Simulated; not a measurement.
Functionals compared on O on the 1x1 (110) surface of zinc-blende GaAs (cut with top plane As + Ga), one in a 2x1 cell, started at the site 'hollow As', in the program (plane waves, PAW). The structure was relaxed with PBE; the other rows are single points on it, each with its references at the same level. Cutoff 420 eV (500 eV for r2SCAN). The points keep PBE's geometry, so the relaxation of a polaron and the settling of charge on one site are left out.

Slab: 21 atoms, 8.6 Å thick at the start under the adsorbate (thin: gaps and levels are the slab's own); k 3x4x1, smearing 0.01 eV, dipole-corrected; 8 atoms held, the rest relaxed; held to the start's symmetry, so lower structures may exist; spin-polarised, no spin-orbit, no U, no dispersion correction. The starting moment vanished. At the end it is bonded to As + 2 Ga. In PBE it is, or lies within 0.03 eV of, the lowest of the starts that converged. These notes are the PBE run's. r2SCAN: The program's check for a lower electronic state was not made. Adsorption energies are against ½ O2(g). A negative adsorption energy means that the adsorbate is more stable on the surface than in its reference.

```tsv
functional	adsorption energy (eV)	magnetic moment of the cell (μB)	rough cost of the single point
PBE	-0.54	0.00	–
RPBE	[?]	0.00	around 10 core-minutes (rough)
r2SCAN	-0.39	0.00	roughly 18 core-minutes
```

Q: Fill in the missing entries.

A: 
- RPBE, adsorption energy (eV): -0.38

The program is an electronic-structure code.
